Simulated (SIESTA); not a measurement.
```xyz
8
Lattice="5.3348 0.0000 0.0000 0.0000 3.1856 6.2760 0.0000 -3.1856 6.2760" Properties=species:S:1:pos:R:3 pbc="T T T"
La     2.6349     0.0191     2.2283
Mg     2.6621     1.5872     5.2712
Mg     2.6726    -1.5969     5.3138
Mg     0.0484     1.6241     7.1221
Mg    -0.0167    -1.6075     7.1147
Mg     0.0246    -0.0362     4.2803
Mg    -0.0138     0.0024    10.4920
Bi     2.6574     0.0077     8.3861
```

Method of the run: SIESTA with GGA PBEsol, numerical atomic orbitals DZP, PseudoDojo PBEsol standard norm-conserving potentials (rewritten from UPF to PSML).

The set-up and first iterations of a SIESTA log for LaMg6Bi (P1, 8 atoms in the cell):

```
reinit: Reading from file input.fdf

reinit: System Name: LaMg6Bi
reinit: System Label: LaMg6Bi

coor:   Atomic-coordinates input format  =     Cartesian coordinates
coor:                                            (in Bohr units)

siesta: Atomic coordinates (Bohr) and species
siesta:      4.97920   0.03618   4.21080  1        1
siesta:      5.03068   2.99942   9.96109  2        2
siesta:      5.05049  -3.01776  10.04155  2        3
siesta:      0.09143   3.06908  13.45876  2        4
siesta:     -0.03151  -3.03769  13.44475  2        5
siesta:      0.04647  -0.06842   8.08854  2        6
siesta:     -0.02607   0.00462  19.82707  2        7
siesta:      5.02178   0.01455  15.84749  3        8

siesta: System type = bulk

initatomlists: Number of atoms, orbitals, and projectors:      8    91   112

siesta: ******************** Simulation parameters ****************************
redata: Spin configuration                          = none
   [... lines left out ...]
diag: Parallel block-size                           = 64
diag: Parallel distribution                         =     1 x     1
diag: Used triangular part                          = Lower
diag: Absolute tolerance                            =  0.100E-15
diag: Orthogonalization factor                      =  0.100E-05
diag: Memory factor                                 =  1.0000

superc: Internal auxiliary supercell:     5 x     5 x     5  =     125
superc: Number of atoms, orbitals, and projectors:   1000  11375  14000

                        Begin Broyden opt. move =      0

superc: Internal auxiliary supercell:     5 x     5 x     5  =     125
superc: Number of atoms, orbitals, and projectors:   1000  11375  14000

outcell: Unit cell vectors (Ang):
        5.334760    0.000000    0.000000
        0.000000    3.185585    6.276045
        0.000000   -3.185585    6.276045

outcell: Cell vector modules (Ang)   :    5.334760    7.038231    7.038231
outcell: Cell angles (23,13,12) (deg):     53.8227     90.0000     90.0000
outcell: Cell volume (Ang**3)        :    213.3144
new_DM -- step:     1
Initializing Density Matrix...

Attempting to read DM from file... Failed...
DM filled with atomic data:

InitMesh: MESH = 72 x 72 x 72 = 373248
InitMesh: Mesh cutoff (required, used) =   300.000   363.743 Ry

stepf: Methfessel-Paxton step function
       Using Hermite-Gauss polynomials of order  1
        iscf     Eharris(eV)        E_KS(eV)     FreeEng(eV)     dDmax    Ef(eV) dHmax(eV)
   scf:    1   -12838.372267   -12852.591126   -12852.594781  1.756995 -3.237805  5.751761
   scf:    2   -12854.413989   -12854.302369   -12854.300408  0.305340 -3.092811  2.646046
   scf:    3   -12854.532179   -12854.434706   -12854.431180  0.052796 -3.137035  1.852860
   scf:    4   -12854.577260   -12854.515002   -12854.511773  0.083152 -3.193194  0.209172
   scf:    5   -12854.517614   -12854.517413   -12854.514512  0.010415 -3.191257  0.037975
   scf:    6   -12854.518123   -12854.517839   -12854.514824  0.003087 -3.193439  0.030337
   scf:    7   -12854.517936   -12854.517894   -12854.514881  0.001717 -3.193780  0.011688
```

Q: The relaxation (Broyden, fixed cell) is allowed 40 steps to bring the forces below 0.005 eV/Å. How does the run end?

A: The relaxation ended unconverged: it used up its steps with a largest force component of 0.038 eV/Å, still above the tolerance. Each SCF cycle shown did converge. It gives no final result for the task that was set. The log goes on:

```
   scf:    8   -12854.517895   -12854.517895   -12854.514889  0.000719 -3.193941  0.003730
   scf:    9   -12854.517881   -12854.517888   -12854.514889  0.000176 -3.194008  0.001755
   scf:   10   -12854.517897   -12854.517893   -12854.514890  0.000094 -3.194122  0.000310
SCF Convergence by DM+H criterion
max |DM_out - DM_in|         :     0.0000937628
max |H_out - H_in|      (eV) :     0.0003099350
SCF cycle converged after 10 iterations

Using DM_out to compute the final energy and forces

siesta: E_KS(eV) =           -12854.5179

siesta: E_KS - E_eggbox =    -12854.5179

siesta: Atomic forces (eV/Ang):
     1    0.268834   -0.117443    0.028936
     2    0.091624    0.001144    0.128799
     3   -0.032912    0.009980    0.006955
     4   -0.232834   -0.124469   -0.003537
     5    0.009511    0.099621    0.069866
     6   -0.167298    0.120062    0.023011
     7    0.051514   -0.089493   -0.307798
     8    0.020490    0.077411    0.029235
   Tot    0.008928   -0.023187   -0.024533
   Max    0.307798
   Res    0.121335    sqrt( Sum f_i^2 / 3N )
   Max    0.307798    constrained

Stress tensor Voigt[x,y,z,yz,xz,xy] (kbar):        7.81        6.61       10.49        0.52       -0.23       -0.92
   [... lines left out ...]
outcell: Cell volume (Ang**3)        :    213.3144
        iscf     Eharris(eV)        E_KS(eV)     FreeEng(eV)     dDmax    Ef(eV) dHmax(eV)
siesta: FreeEng =    -12854.558282
   [... lines left out ...]

siesta: Stress tensor (static) (eV/Ang**3):
siesta:     0.005521    0.000014   -0.000006
siesta:     0.000014    0.005665    0.000207
siesta:    -0.000006    0.000207    0.006346

siesta: Cell volume =        213.314378 Ang**3

siesta: Pressure (static):
siesta:                Solid            Molecule  Units
siesta:          -0.00006365         -0.00006106  Ry/Bohr**3
siesta:          -0.00584370         -0.00560596  eV/Ang**3
siesta:          -9.36264511         -8.98173161  kBar
```

The starting cell comes from a database of computed structures (which also holds hypothetical and non-ambient phases and stackings), without a prior relaxation at this level. For this run, on top of that: atoms moved at random. Values carry the incompleteness of an atom-centred basis.

The run was DFT, GGA PBEsol, numerical atomic orbitals DZP, PseudoDojo PBEsol standard norm-conserving potentials (rewritten from UPF to PSML). Main settings of its input:

```
setting                                     value
---------------------  --------------------------
XC.functional                                 GGA
XC.authors                                 PBEsol
potentials             PseudoDojo PBEsol standard
PAO.BasisSize                                 DZP
PAO.EnergyShift                           0.01 Ry
MeshCutoff                                 300 Ry
kgrid.MonkhorstPack                         4 3 3
OccupationFunction                             MP
OccupationMPOrder                               1
ElectronicTemperature                      0.1 eV
MaxSCFIterations                              150
SCF.Mixer.Method                            Pulay
```
